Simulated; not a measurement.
**Mg on monolayer MoS2**

The slab is monolayer MoS2, 4x4 cell, one far atom fixed; cell 12.7 x 12.7 Å at 60°; in-plane lattice constant set by hand. Method: PBE-D3(BJ) (plane waves to 420 eV, PAW). k mesh 1 x 1 x 1. The slab states were run without spin polarisation. No Hubbard U. Cell and mesh are as stated and are not converged limits. Electronic energies at 0 K: ends relaxed, saddle points by climbing-image NEB or a search from the band's top, no zero-point energy. The program's default check of the saddle order raised no doubt, which doesn't prove first order. The ends were relaxed from one prepared geometry each.

1. Mg adatom hops from its lowest site to the site near hollow between SSS: barrier 0.11 eV forward and 0.06 eV back, reaction energy +0.05 eV; the barrier back is small, so the end is a shallow minimum. Mg also comes closer to the surface: its shortest Mg–S distance falls from 3.13 to 2.74 Å.
2. Mg adatom hops by one surface period along a (3.2 Å), ending on the same kind of site (above Mo) but bound closer to the surface, with shortest Mg–S distances of 2.73 Å against 3.13 Å at the start, so the two ends are different states: the path is no single step: it dips on the way, to +0.05 eV and +0.03 eV against the start (images of the band, not relaxed states; only the highest image climbs, so other tops are lower bounds), and its highest point lies 0.11 eV over the start, 0.11 eV over the lowest state before it and 0.10 eV over the lowest state after it; reaction energy between the relaxed ends 0.00 eV (the top comes from a saddle search, the energies along the path from an unfinished band).

Negative energies mean that energy is released. Adsorption energies are against the free molecule and the surface state that the step starts from.
